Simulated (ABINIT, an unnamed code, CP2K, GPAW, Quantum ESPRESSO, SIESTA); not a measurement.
PbTe (Fm-3m, 2 atoms in the cell) computed with different codes at matched settings

Self-consistent single point.

```
PbTe
1.0
    0.00000     3.18866     3.18866
    3.18866     0.00000     3.18866
    3.18866     3.18866     0.00000
Te Pb
1 1
Direct
  0.50000   0.50000   0.50000
  0.00000   0.00000   0.00000
```

Shared settings, as the unnamed code writes them: kpoints.mp_grid.grid = 5 5 5; scf.occupations.method = fermi_dirac; scf.occupations.width = 0.01 eV. Potentials and cutoffs stand in the table.

```csv
code,model,pressure (GPa),cutoff
GPAW,"PBEsol, GPAW PAW datasets PBEsol (made by gpaw-setup)",1.10,550 eV
CP2K,"PBEsol, GPW, TZVP-MOLOPT-SR-GTH basis, GTH-PBE potentials (GTH_POTENTIALS)",3.05,grid 400 Ry
Quantum ESPRESSO,"PBEsol, PSlibrary ultrasoft (PBE) pseudopotentials",1.07,55 Ry
SIESTA,"GGA PBEsol, numerical atomic orbitals DZP, PseudoDojo PBEsol standard norm-conserving potentials (rewritten from UPF to PSML)",2.16,grid 300 Ry
ABINIT,"PBEsol, PAW (JTH v2.0 PBE PAW, files made for PBE)",1.26,20 Ha
unnamed code,"PBEsol, PAW files made with PBE",1.44,default
```

On the unnamed code's run: spin-orbit coupling is off.

The spread over the programs that give each value: pressure within 1.98 GPa.

CP2K and SIESTA use small atom-centred bases, whose incompleteness enters pressures, forces and empty levels differently from a plane-wave cutoff. The unnamed code's pressure is given at a fixed set of plane waves, as the other plane-wave codes print theirs. In the pressure, CP2K (by 1.87) lies more than 1 GPa from the median of the plane-wave programs.

This mesh misses zone-boundary points where a band edge of such crystals can lie, so no gaps are given.

The starting cell has typed, rounded lattice constants, without a prior relaxation at this level. Its lattice was rescaled by a random factor within 2.5 % of one.

Left out of this page: Elk and FLEUR (not drawn, or without a comparable value).

Keys are those of the unnamed code.
